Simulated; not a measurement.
**A computed series for Hf2InC: element substitutions**

The reference is Hf$_{2}$InC (space group P6_3/mmc, No. 194; a = 3.289 Å, c = 14.703 Å; a cell from a computed database, its experimental status unchecked).

Each row replaces one element on all its sites; cell and atoms are relaxed.

All numbers come from PBEsol (PAW, no spin-orbit coupling).

Candidates:
(a) C → Si
(b) C → Pb
(c) Hf → Ti

For the base:

```
Property            Value
---------------  --------
Volume per atom  17.22 Å³
```

Order them by volume per atom, lowest first.

(c) Hf → Ti (14.67 Å³), (a) C → Si (21.03 Å³), (b) C → Pb (22.37 Å³)

Stability against distortions was not tested. As relaxed here, Hf2InSi and Hf2InPb are hypothetical phases, not in the database extracts checked. For Ti2InC in this form, whether it has been made was not checked. All final runs are without spin polarisation. Hf2InPb changed shape or symmetry markedly on relaxing and may have left the parent's structure type.
